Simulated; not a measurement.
# TlF (space group Pbcm, No. 57)

```
CELL_PARAMETERS angstrom
      6.61157     0.00000     0.00000
      0.00000     6.07059     0.00000
      0.00000     0.00000     5.16926
ATOMIC_POSITIONS crystal
  Tl 0.23300 0.49554 0.25000
  Tl 0.76700 0.50446 0.75000
  Tl 0.23300 0.00446 0.75000
  Tl 0.76700 0.99554 0.25000
  F  0.86604 0.59064 0.25000
  F  0.13396 0.40936 0.75000
  F  0.86604 0.90936 0.75000
  F  0.13396 0.09064 0.25000
```

Method: PBE, without spin-orbit coupling. k-mesh 5×6×7 (Γ-centred); smearing 0.05 eV (Fermi–Dirac).

```json
{
 "volume_per_atom": "25.93 Å³",
 "density": "7.15 g/cm³",
 "band_gap": "3.39 eV (uncertain: the edges found on the path are not clean extrema)",
 "total_energy": "-6126.604 eV/atom (σ→0; compares only within this code and set-up)"
}
```

Spin-orbit coupling, missing from the scalar runs, can matter with Tl. Stability against distortions was not tested.
